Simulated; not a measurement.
**Lattice thermal conductivity of some alkali halides: functionals against measurement**

Computed: three-phonon plus isotope scattering at 300 K, which omits the four-phonon, boundary and defect scattering of a real crystal; each functional's own relaxed static cell, without thermal expansion to 300 K, which would lower the conductivity; plane waves, PAW, no spin-orbit coupling. Unit: W/(m K).

| crystal | LDA | PBEsol | PBE | measured |
|---|---|---|---|---|
| KBr (rock salt, Fm-3m) | 4.82 | 3.03 | 2.58 | 3.40 |
| rock salt NaCl | 10.9 | 8.61 | 7.46 | 7.10 |
| rock salt KCl | 12.3 | 9.40 | 7.57 | 7.10 |
| NaI (rock salt, Fm-3m) | 4.16 | 2.42 | 1.57 | 1.80 |
| rock salt RbCl | 4.26 | 2.40 | 1.83 | 2.80 |

Q: What are the mean and median signed errors and the mean absolute error of each functional over these crystals, which is its worst case, and is the sign systematic?

A: LDA: mean +70 %, median +54 %, mean absolute 70 %, worst NaI (+131 %), too high in 5 of 5. PBEsol: mean +13 %, median +21 %, mean absolute 23 %, worst NaI (+34 %), too high in 3 of 5. PBE: mean -12 %, median -13 %, mean absolute 17 %, worst RbCl (-35 %), too high in 2 of 5. The smallest mean absolute error in this sample is PBE's. These misses also include what the missing thermal expansion, the vibrational approximation and the meshes contribute; that part was not separated from the functional's.

How the rows were picked: 5 drawn at random from 5 crystals of this class, out of a list of well-known materials fixed without regard to these values, that have a measured value near 300 K, finished at all these levels with no failed check and kept their space group (2 more lack a level or, for metals, share no mesh). Not counted are runs whose study broke down (unstable modes, extrapolation, over 7 % swelling), metals on 2×2×2 phonon meshes and crystals kept out of this collection; none was dropped for the size of its miss. The first recommended value of the table was taken, not the nearest; crystal-database cells and sources from 2025 on were not used.

Measured values: Cormac Toher, Corey Oses, Jose J. Plata et al., Physical Review Materials (2017), arXiv:1611.05714.

The PAW data sets were generated under PBE and serve the other functionals too.
